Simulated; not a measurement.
Input:

End structure of H on the 1x1 (100) surface of rock-salt NbC (cut with top plane C + Nb), one in a 2x2 cell, started at the site 'bridge C-Nb (span 2.2 Å)':

```xyz
33
Lattice="6.3431 0.0000 0.0000 0.0000 6.3431 0.0000 0.0000 0.0000 26.0000" Properties=species:S:1:pos:R:3 pbc="T T T"
C      0.0000     0.0000     9.6047
C      0.0000     3.1715     9.6047
C      3.1715     0.0000     9.6047
C      3.1715     3.1715     9.6047
Nb     1.5858     1.5858     9.7762
Nb     1.5858     4.7573     9.7762
Nb     4.7573     1.5858     9.7762
Nb     4.7573     4.7573     9.7762
C      1.5858     1.5858    11.8289
C      1.5858     4.7573    11.8289
C      4.7573     1.5858    11.8289
C      4.7573     4.7573    11.8289
Nb     0.0000     0.0000    11.9401
Nb     0.0000     3.1715    11.9401
Nb     3.1715     0.0000    11.9401
Nb     3.1715     3.1715    11.9401
C     -0.0002    -0.0002    14.1476
C     -0.0002     3.1714    14.1808
C      3.1714    -0.0002    14.1808
C      3.1714     3.1714    14.1615
Nb     1.5439     1.5439    14.0755
Nb     1.5438     4.7989    14.0754
Nb     4.7989     1.5438    14.0754
Nb     4.7988     4.7988    14.0752
C      1.5933     1.5933    16.3852
C      1.5932     4.7495    16.3861
C      4.7495     1.5932    16.3861
C      4.7497     4.7497    16.3868
Nb     0.0001     0.0001    16.3893
Nb    -0.0002     3.1716    16.2399
Nb     3.1716    -0.0002    16.2399
Nb     3.1713     3.1713    16.1963
H      0.0091     0.0091    18.2217
```

Slab: 33 atoms, 6.8 Å thick at the start under the adsorbate (thin: gaps and levels are the slab's own); k 5x5x1, smearing 0.1 eV, dipole-corrected; 16 atoms held, the rest relaxed; start symmetry kept, larger cells not searched; no spin, no spin-orbit, no U, no dispersion correction. At the end it is bonded to Nb. In PBE this state lies 0.05 eV over the lowest of the starts that converged ('top C').

A negative adsorption energy means that the adsorbate is more stable on the surface than in its reference.

Q: Predict the adsorption energy against ½ H2(g) from PBE run with an electronic-structure code.

A: 0.35 eV

Q: What is the computed work function of the top face (PBE)?

A: 4.75 eV

Q: Estimate the change of the work function that PBE returns for this input.

A: 1.16 eV

Q: What change of the step from the bottom to the top vacuum level, against the clean slab does PBE give?

A: 1.11 eV
